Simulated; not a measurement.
The reference is VO$_{2}$ in the rutile structure (space group P4_2/mnm, No. 136; a = 4.5403 Å, c = 2.8303 Å; ferromagnetic). Axes: x, y, z lie along a, b, c of the conventional cell.

Method: r2SCAN (PAW, spin-orbit coupling left out).

Strains are applied to the cell and any free atomic positions relax; under biaxial strain the out-of-plane vector relaxes too.

One change was made to it. Results:

The magnetic state stays ferromagnetic; the pressure (mean of the normal stresses, compression positive) hardly moves (0.0 GPa against 0.1 GPa); the shortest interatomic distance drops by 0.007 Å to 1.903 Å; the largest site moment stays essentially unchanged (0.89 μB against 0.90 μB).

Question: Which change produced these results?
A) isotropic strain −2.57 %
B) tensor shear ε_xy = −0.85 %
C) biaxial strain −0.85 %, plane normal [001], relaxed out of plane

Answer: B, tensor shear ε_xy = −0.85 %. For comparison, the pressure in the other runs: biaxial strain −0.85 %, plane normal [001], relaxed out of plane gives 2.7 GPa; isotropic strain −2.57 % gives 23.5 GPa.

The magnetic state is the one reached from the starting moments; the real material's order can differ, and small cells can't hold many antiferromagnetic ones. Without a gap, meshes like the base's 10×10×16 leave anisotropic stresses uncertain by several tenths of a GPa, and small strain energies with them. Whether these cells are dynamically stable was not tested. No Hubbard U is applied, and correlation can decide whether such a compound is a metal.
